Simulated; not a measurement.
# FeGe, response to strain

Start from FeGe (space group P6/mmm, No. 191; ferromagnetic; a cell from a computed database, its experimental status unchecked).

```yaml
crystal:
  lattice:
    - [4.99086, 0.00000, 0.00000]
    - [-2.49543, 4.32221, 0.00000]
    - [0.00000, 0.00000, 4.11649]
  atoms:
    - { symbol: Fe, position: [0.50000, 0.00000, 0.00000] }
    - { symbol: Fe, position: [0.50000, 0.50000, 0.00000] }
    - { symbol: Fe, position: [0.00000, 0.50000, 0.00000] }
    - { symbol: Ge, position: [0.00000, 0.00000, 0.00000] }
    - { symbol: Ge, position: [0.33333, 0.66667, 0.50000] }
    - { symbol: Ge, position: [0.66667, 0.33333, 0.50000] }
```

Cartesian axes are those of the cell as printed.

Strains are applied to the cell and any free atomic positions relax; under biaxial strain the out-of-plane vector relaxes too; under stress the whole cell relaxes.

Method: r2SCAN (plane waves to 500 eV, PAW, scalar-relativistic without spin-orbit coupling), earlier PAW set.

Notes on the quantities. energy relative to the base: free energy F.

```json
[
 {"change": "base", "space group": "P6/mmm (No. 191)", "volume per atom": "14.80 Å³", "energy relative to the base": "0 meV/atom"},
 {"change": "biaxial strain −2.12 %, plane normal [001], relaxed out of plane", "space group": "P6/mmm (No. 191)", "volume per atom": "14.27 Å³", "energy relative to the base": "+14 meV/atom"},
 {"change": "biaxial strain −1.50 %, plane normal [001], relaxed out of plane", "space group": "P6/mmm (No. 191)", "volume per atom": "14.43 Å³", "energy relative to the base": "+6.7 meV/atom"},
 {"change": "biaxial strain −1.12 %, plane normal [001], relaxed out of plane", "space group": "P6/mmm (No. 191)", "volume per atom": "14.52 Å³", "energy relative to the base": "+3.7 meV/atom"},
 {"change": "biaxial strain −0.33 %, plane normal [001], relaxed out of plane", "space group": "P6/mmm (No. 191)", "volume per atom": "(withheld)", "energy relative to the base": "(withheld)"},
 {"change": "tensor shear ε_yz = +1.90 %", "space group": "C2/m (No. 12)", "volume per atom": "14.79 Å³", "energy relative to the base": "+3.3 meV/atom"},
 {"change": "uniaxial stress, 2 GPa tension along x", "space group": "Cmmm (No. 65)", "volume per atom": "14.88 Å³", "energy relative to the base": "+0.9 meV/atom"}
]
```

Task: Some entries are withheld; estimate them.

Result: 
- biaxial strain −0.33 %, plane normal [001], relaxed out of plane, volume per atom: 14.72 Å³
- biaxial strain −0.33 %, plane normal [001], relaxed out of plane, energy relative to the base: +0.3 meV/atom

The magnetic state is the one reached from the starting moments; the real material's order can differ, and small cells can't hold many antiferromagnetic ones. Without a gap, meshes like the base's 11×11×11 leave anisotropic stresses uncertain by several tenths of a GPa, and small strain energies with them. Stability under load was not tested beyond the relaxation.

The program is a quantum-chemistry and plane-wave code.
